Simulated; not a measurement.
Abridged output:

```
Relaxation: its limit of steps is 50 (relax.max_steps)
Pseudopotential: Hf, paw, valence charge 26
Pseudopotential: O, paw, valence charge 6
Crystal: 12 atoms, lattice volume = 148.888 Å³
Basis set: ecut = 420 eV, 2947 PW (Γ), exchange–correlation on 80×72×72 points (8 copies of the dense FFT grid, shifted against one another)
Bands: 92, of which v1, the nominal top of the filled ones, is band 76 counted from 1 (75 counted from 0)
Symmetry: 4 space group operations
k-points: 36 of 150 (time reversal used)
Functional: x = pbesol(κ = 0.804, μ = 0.12345679012345678), c = pbesol(β = 0.046)
SCF iter   1: F=—  HF=-66899.630471 eV  |F-HF|=—  |Δ(HF+E_count)|=         —  Δρ=1.80e-2  dr2=4.13e-1  ethr=1.77e-3  ⟨swp⟩=5.0  Hψ=10248  notcnv=0  defer=94
SCF iter   2: F=—  HF=-66899.534942 eV  |F-HF|=—  |Δ(HF+E_count)|=   9.55e-2  Δρ=3.58e-3  dr2=9.47e-3  ethr=2.72e-4  ⟨swp⟩=2.1  Hψ=6169  notcnv=0  defer=345
SCF 1 converged in 10 iterations: F = -66899.534159 eV  dr2 = 2.36e-10
relax step   1: F+E_penalty+E_count = -66899.53415906 eV  Δ(F+E_penalty+E_count) = +0.000e0 eV  max|allowed force component| = 3.045e-1 eV/Å  Δτ_max = 0.0000 Å  (10 SCF iters, accepted)
Crystal: 12 atoms, lattice volume = 148.888 Å³
SCF iter   1: F=—  HF=-66899.622556 eV  |F-HF|=—  |Δ(HF+E_count)|=         —  Δρ=8.30e-3  dr2=3.71e-2  ethr=2.45e-5  ⟨swp⟩=1.7  Hψ=9236  notcnv=0  defer=352
SCF iter   2: F=—  HF=-66899.616567 eV  |F-HF|=—  |Δ(HF+E_count)|=   5.99e-3  Δρ=4.14e-3  dr2=8.77e-3  ethr=2.44e-5  ⟨swp⟩=2.7  Hψ=5096  notcnv=0  defer=352
SCF 2 converged in 10 iterations: F = -66899.615955 eV  dr2 = 3.29e-10
relax step   2: F+E_penalty+E_count = -66899.61595452 eV  Δ(F+E_penalty+E_count) = -8.180e-2 eV  max|allowed force component| = 3.040e-1 eV/Å  Δτ_max = 0.0565 Å  (10 SCF iters, accepted)
Crystal: 12 atoms, lattice volume = 148.888 Å³
SCF iter   1: F=—  HF=-66899.745635 eV  |F-HF|=—  |Δ(HF+E_count)|=         —  Δρ=1.09e-2  dr2=7.08e-2  ethr=4.70e-4  ⟨swp⟩=4.0  Hψ=7560  notcnv=0  defer=340
SCF iter   2: F=—  HF=-66899.735649 eV  |F-HF|=—  |Δ(HF+E_count)|=   9.99e-3  Δρ=5.66e-3  dr2=2.07e-2  ethr=4.66e-5  ⟨swp⟩=2.0  Hψ=4048  notcnv=0  defer=344
SCF 3 converged in 10 iterations: F = -66899.733704 eV  dr2 = 8.18e-10
relax step   3: F+E_penalty+E_count = -66899.73370399 eV  Δ(F+E_penalty+E_count) = -1.177e-1 eV  max|allowed force component| = 2.800e-1 eV/Å  Δτ_max = 0.0791 Å  (10 SCF iters, accepted)
Crystal: 12 atoms, lattice volume = 148.888 Å³
[...]
  atom   7  O     -0.00008979    -0.00011487     0.00004062
  atom   8  O      0.00008979     0.00011487     0.00004062
  atom   9  O      0.00003385    -0.00013526     0.00005385
  atom  10  O     -0.00003385     0.00013526     0.00005385
  atom  11  O      0.00003385     0.00013526     0.00005385
  atom  12  O     -0.00003385    -0.00013526     0.00005385
--- Stress (GPa, compression-positive) ---
        2.055101       0.000000       0.000000
        0.000000     -13.430931       0.000000
        0.000000       0.000000      -7.968909
  P = ⅓ Tr σ = -6.4482 GPa (-64.482 kbar)
--- Relaxed structure (9 steps of the walk, 9 accepted, 0 SCFs on fresh bases) ---
  F+E_penalty+E_count = -66900.21463793 eV   max|allowed force component| = 1.353e-4 eV/Å
  atoms:
    - { symbol: Hf, position: [0.06197829272468792, 0.24999989681646317, 0.2853353228316847] }
    - { symbol: Hf, position: [0.938021707275312, 0.7500001031835368, 0.7853353228316847] }
    - { symbol: Hf, position: [0.5619782927246878, 0.7500001031835368, 0.2853353228316847] }
    - { symbol: Hf, position: [0.4380217072753121, 0.24999989681646317, 0.7853353228316847] }
    - { symbol: O, position: [0.3552223070329822, 0.031650337245736335, 0.10924026119015574] }
    - { symbol: O, position: [0.6447776929670176, 0.9683496627542637, 0.6092402611901556] }
    - { symbol: O, position: [0.8552223070329823, 0.9683496627542637, 0.10924026119015574] }
    - { symbol: O, position: [0.14477769296701773, 0.03165033724573633, 0.6092402611901556] }
    - { symbol: O, position: [0.14477854908675508, 0.4683486694632685, 0.9614244159781592] }
    - { symbol: O, position: [0.8552214509132446, 0.5316513305367314, 0.4614244159781594] }
    - { symbol: O, position: [0.644778549086755, 0.5316513305367314, 0.9614244159781592] }
    - { symbol: O, position: [0.35522145091324486, 0.4683486694632685, 0.46142441597815936] }
```

Problem. What was computed, and what are the main results?

Solution. A relaxation of the atoms in a fixed cell: HfO2, 12 atoms in the cell, with PBEsol (PAW, no spin-orbit coupling). The last SCF converged to F = -66900.214638 eV, or -5575.0179 eV per atom, at a pressure of -6.45 GPa. The total energy compares only with runs of the same code, potentials and settings.

Spin-orbit coupling, missing from the scalar runs, can matter with Hf. The cells carry an imposed strain or load. Stability against distortions was not tested. Under isotropic strain +4.03 % atoms moved by over 0.3 Å and the polar Pca2_1 structure turned into a non-polar one of space group Pbcn (No. 60), so the response is not a plain elastic one. The cell was made from HfO2 (space group Pca2_1, No. 29) by this change: isotropic strain +4.03 %. This is not the structure that HfO2 has at room temperature and ambient pressure.

Keys are those of the program.
